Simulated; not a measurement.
Step 5 of the relaxation of O vacancy + N on the O site + N on the O site in tetragonal ZrO2, charge +1: positions (Å) and forces (eV/Å). These are PBE, PAW (plane waves to 420 eV) values and carry that method's errors. 2×2×2 shifted k-points, spin-polarised from a moment of 1 μB. The relaxation began from the geometry relaxed at the charge before, with small random moves.

```
95
Lattice="7.2421 7.2421 0.0000 -7.2421 7.2421 0.0000 0.0000 0.0000 10.5658" Properties=species:S:1:pos:R:3:forces:R:3 pbc="T T T"
Zr     0.0243    -0.3718     0.0331    0.0098   -0.0421   -0.0264
Zr    -1.9883     1.7073     2.6914   -0.0460   -0.0883    0.0063
Zr     1.8635     1.7011     2.7545   -0.0054    0.0889    0.0072
Zr     0.1281     3.7681    -0.2092   -0.0221   -0.0525    0.0680
O     -0.0780     1.6047     3.5236    0.0491    0.0319   -0.0270
N     -1.4417     3.3248     1.4036    0.0027   -0.0411    0.0626
O     -1.8517     3.5038     4.1725   -0.0168    0.0225   -0.0683
N      1.5337     3.3212     1.4294    0.0995    0.0809   -0.0119
O      1.7198     3.5213     4.1535   -0.0679    0.0168    0.0121
O      0.0393     5.4720     0.9353    0.0449   -0.0431    0.0585
O     -0.0556     5.3001     3.5753   -0.0579   -0.0377    0.0299
Zr    -0.1174     0.0847     5.1425    0.0365    0.0639   -0.0283
Zr    -1.6425     1.9005     7.9150    0.0078   -0.0150    0.0173
Zr     1.8910     2.0349     7.8652    0.0088    0.0211    0.0328
Zr    -0.0777     3.7466     5.2488    0.0319   -0.0839    0.0011
O      0.1133     1.8646     6.2823    0.0010    0.0106    0.0121
O      0.1470     1.9193     9.0538   -0.0001    0.0121   -0.0165
O     -1.7560     3.6331     6.7914   -0.0362    0.0095    0.0768
O     -1.7538     3.6788     9.3586   -0.0372   -0.0354    0.0309
O      1.7623     3.8048     6.7733   -0.0061    0.0299   -0.0071
O      2.0254     3.7565     9.3769    0.1075   -0.0181   -0.0678
O     -0.1706     5.5433     6.2105    0.0114   -0.0199   -0.0159
O      0.0957     5.4243     8.8760    0.0314    0.0268   -0.0540
Zr    -3.4765     3.5049    -0.1181   -0.1936    0.0193   -0.0736
Zr    -5.4940     5.3205     2.6964   -0.0740    0.0520    0.0455
Zr    -1.8255     5.1802     2.5273   -0.0072    0.1175    0.0098
Zr    -3.4954     7.0834    -0.0657    0.0313    0.0300    0.0209
O     -3.6259     5.2570     0.9693    0.0906   -0.0384    0.0195
O     -3.6247     5.2580     3.5525    0.0292   -0.0309   -0.0070
O     -5.8250     7.1839     1.6891    0.0191   -0.0254   -0.0031
O     -5.3767     7.2530     4.3603    0.0179   -0.0492    0.0436
O     -1.8687     7.0598     1.5947   -0.0389    0.0046    0.0232
O     -1.8651     7.2603     4.2719   -0.0227   -0.0034    0.0116
O     -3.6973     8.7880     1.1748    0.0022   -0.0582    0.0195
O     -3.5912     9.1052     3.8338    0.0054   -0.0094   -0.0134
Zr    -3.6820     3.7211     5.2406   -0.0144    0.0136    0.0337
Zr    -5.3641     5.5648     7.9505   -0.0076   -0.0013   -0.0465
Zr    -1.7447     5.4929     7.8190    0.0431    0.0113    0.0331
Zr    -3.6108     7.4478     5.4396   -0.0356   -0.0043   -0.0201
O     -3.5410     5.5039     6.2589    0.0085   -0.0233   -0.0214
O     -3.5349     5.4515     8.8936    0.0176   -0.0180   -0.0275
O     -5.1791     7.3811     7.0550   -0.0286    0.0124    0.0170
O     -5.4102     6.9797     9.6800   -0.0254   -0.0144   -0.0222
O     -1.8460     7.3923     6.9263   -0.0059    0.0162    0.0124
O     -1.7154     7.2099     9.5130   -0.0277    0.0145    0.0080
O     -3.5700     9.3041     6.4403    0.0215   -0.0070   -0.0170
O     -3.6510     8.9502     9.0765   -0.0015   -0.0215    0.0037
Zr     3.6261     3.3744     0.1685   -0.1507    0.0405    0.0366
Zr     1.6878     5.2125     2.4707    0.0150   -0.0918   -0.0542
Zr     5.3279     5.3408     2.7033   -0.0664    0.0120    0.0423
Zr     3.7621     7.1649    -0.0402   -0.0768   -0.0154    0.0686
O      3.5684     5.3587     0.9810    0.0055    0.0490   -0.0207
O      3.4229     5.4099     3.6274    0.0394    0.0149    0.0228
O      1.7418     7.2081     1.6422    0.1029    0.0616   -0.0366
O      1.6596     7.3496     4.2951    0.0310    0.0197   -0.0017
O      5.5145     7.2310     1.5165   -0.0226    0.0069    0.0041
O      5.2607     7.2165     4.1953   -0.0349   -0.0277    0.0739
O      3.6391     9.0311     1.0240    0.1297    0.0216    0.0168
O      3.4658     9.0652     3.6850   -0.0128    0.0183   -0.0524
Zr     3.4841     3.7680     5.2118    0.0230    0.0319   -0.0025
Zr     2.0047     5.5386     7.9547   -0.0080   -0.0363   -0.0128
Zr     5.5317     5.6462     7.8506   -0.0405    0.0081   -0.0380
Zr     3.4537     7.3523     5.2746    0.0029   -0.0277   -0.0124
O      3.6514     5.5312     6.3236    0.0201   -0.0231    0.0151
O      3.7981     5.6198     8.9209   -0.0077    0.0246   -0.0019
O      1.7987     7.3017     6.9092   -0.0052    0.0351   -0.0155
O      1.9144     7.2327     9.5577    0.0033    0.0049   -0.0196
O      5.4788     7.3972     6.7892    0.0198   -0.0017    0.0183
O      5.5882     7.3043     9.4610    0.0370    0.0186    0.0234
O      3.5267     9.1369     6.2829   -0.0199    0.0032   -0.0118
O      3.7478     9.0367     8.9035    0.0178    0.0603    0.0087
Zr     0.1116     7.2559    -0.0317   -0.0139    0.0067   -0.0235
Zr    -1.8768     8.8141     2.6558   -0.0278   -0.0046   -0.0093
Zr     1.6514     8.9590     2.6797   -0.0759   -0.0095    0.0492
Zr     0.1218    10.7066    -0.0152   -0.0821   -0.0303    0.0030
O     -0.1229     8.9779     1.1018   -0.0021   -0.0230   -0.0280
O     -0.1351     9.1420     3.7401    0.0094   -0.0076   -0.0069
O     -2.1506    10.7179     1.8723    0.0066    0.0321    0.0056
O     -1.8604    11.1832     4.4622    0.0251   -0.0095    0.0043
O      1.6514    10.7839     1.6527    0.0465   -0.0150   -0.0299
O      1.7146    10.9810     4.3045    0.0082   -0.0258   -0.0085
O     -0.2354    12.4210     1.0834    0.0226    0.0434   -0.0237
O     -0.0565    12.7904     3.6968    0.0403   -0.0219   -0.0367
Zr    -0.1033     7.4188     5.3324    0.0092    0.0289   -0.0103
Zr    -1.7845     9.1813     8.0510   -0.0215   -0.0448   -0.0035
Zr     1.9066     9.1618     7.8922   -0.0142   -0.0892   -0.0681
Zr    -0.0504    11.0102     5.4060   -0.0259   -0.0034   -0.0053
O      0.0232     9.1656     6.3847   -0.0071    0.0097   -0.0166
O      0.0942     9.0461     8.9972    0.0300    0.0207    0.0310
O     -1.6111    10.9955     7.1076    0.0095    0.0042    0.0036
O     -1.8178    10.6195     9.7645    0.0869    0.0106   -0.0517
O      1.8381    10.9780     6.9244    0.0051    0.0195    0.0098
O      1.9181    10.7879     9.5413   -0.0022    0.0027   -0.0335
O      0.0977    12.8707     6.3701    0.0011   -0.0255    0.0226
O      0.0142    12.5758     9.0361    0.0199    0.0002    0.0342
```

The cell's energy here lies 0.21 eV above the relaxed end, reached after 19 steps.
